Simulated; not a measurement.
Start of a relaxation of fluorite-type NiSi2 (0 0 1) on Si0.75Ge0.25, ordered (0 0 1), B on 2 of 2 substrate sites at each interface (film strained to the substrate, faces as cut), prepared with a machine-learned potential:

```xyz
46
Lattice="5.5326 0.0000 -0.0484 0.0000 5.5328 0.0368 1.5992 -2.1223 24.2203" Properties=species:S:1:pos:R:3 pbc="T T T"
Ge     5.3759     0.1734     2.6945
Si     2.6077     2.9435     2.7152
B      2.5716     0.2147     0.3508
B      5.3323     2.9756     0.3479
Si     1.2094     1.6217     1.2378
Si     3.9215     4.3400     1.2326
Ge     5.4771     0.1108     8.2304
Si     2.7086     2.8734     8.2401
Si     4.0173     1.5997     4.0617
Si     1.2445     4.2707     4.1114
Ge     2.6650     0.1435     5.4436
Si     5.4266     2.9098     5.4521
Si     1.2964     1.5431     6.8635
Si     4.0696     4.2511     6.8613
B      5.5440     0.0500    13.5251
B      2.3376     2.3312    13.8277
Si     4.0892     1.5441     9.6288
Si     1.3668     4.1919     9.6614
Ge     2.7767     0.0519    11.0283
Si     5.5286     2.8533    11.0026
Si     1.2476     1.3555    12.4019
Si     4.3947     4.3883    12.4062
Ni     5.3015    -0.2499    18.5985
Ni     2.4981     2.4586    18.6064
Ni     2.6442    -0.3712    15.9824
Ni     5.2242     2.5740    16.0033
Ni     5.5690    -0.5457    23.8247
Ni     2.8272     2.1971    23.8799
Ni     2.6333    -0.3929    21.1787
Ni     5.4007     2.4045    21.1691
Si     1.1855     1.0373    17.3907
Si     3.9453     3.8278    17.4106
Si     3.9425     1.0562    17.2645
Si     1.1667     3.8524    17.3087
Si     3.9137     1.1110    14.7025
Si     1.1518     3.8676    14.7599
Si     1.1321     1.0938    14.9381
Si     3.6864     3.6345    14.5792
Si     6.8065     0.9873    22.5189
Si     4.0347    -1.7858    22.5203
Si     4.1626     0.8617    22.5499
Si     6.9290    -1.9081    22.5323
Si     3.9667     1.0517    19.9926
Si     6.7391    -1.7181    19.9343
Si     6.7951     0.9941    19.8807
Si     4.0161    -1.7786    19.8579
```

These are PBE (plane waves to 420 eV, PAW) values and carry that method's errors. Scalar-relativistic, without spin–orbit coupling; the runs are not spin-polarised. Its k-point mesh 5×5×1, Fermi–Dirac width 0.05 eV.

Held fixed: cell quantities a, b, gamma; free forces relaxed under 0.04 eV/Å.

**Question.** What does it relax into, and how much energy is released?

**Answer.** The energy falls by 0.652 eV, and the end has space group P1.

```xyz
46
Lattice="5.5321 0.0003 -0.0845 0.0003 5.5325 0.0639 1.4412 -2.0039 24.2565" Properties=species:S:1:pos:R:3 pbc="T T T"
Ge     5.3225     0.2313     2.6966
Si     2.5565     2.9938     2.7755
B      2.5269     0.2624     0.3769
B      5.2928     3.0297     0.3687
Si     1.1823     1.6477     1.3260
Si     3.8853     4.3750     1.3172
Ge     5.4176     0.1770     8.2513
Si     2.6353     2.9208     8.2685
Si     3.9633     1.6380     4.1083
Si     1.1923     4.3209     4.1790
Ge     2.6035     0.1912     5.4937
Si     5.3639     2.9668     5.4952
Si     1.2322     1.5876     6.9066
Si     4.0134     4.3065     6.9181
B      5.5262     0.1828    13.4021
B      2.1974     2.3416    13.8801
Si     4.0145     1.5796     9.6481
Si     1.3016     4.2398     9.7107
Ge     2.6991     0.0970    11.0390
Si     5.4297     2.9142    11.0046
Si     1.2183     1.4410    12.3570
Si     4.3355     4.4553    12.4734
Ni     5.2869    -0.2554    18.5884
Ni     2.4710     2.4610    18.6664
Ni     2.5548    -0.3090    15.9779
Ni     5.1599     2.6124    15.9807
Ni     5.3419    -0.3387    23.8311
Ni     2.5704     2.4114    23.9055
Ni     2.5369    -0.3355    21.2431
Ni     5.2806     2.4578    21.2338
Si     1.0888     1.1128    17.3571
Si     3.8591     3.8854    17.3789
Si     3.8685     1.1282    17.2799
Si     1.1038     3.8960    17.3552
Si     3.8718     1.1130    14.5688
Si     1.0049     3.9786    14.6533
Si     1.0452     1.1310    14.9262
Si     3.5720     3.6624    14.5644
Si     6.7016     1.0515    22.5465
Si     3.9355    -1.7151    22.5679
Si     3.9331     1.0483    22.5970
Si     6.6993    -1.7184    22.5342
Si     3.8884     1.0787    19.9415
Si     6.6557    -1.6896    19.8688
Si     6.6672     1.0883    19.9260
Si     3.8995    -1.6790    19.8859
```
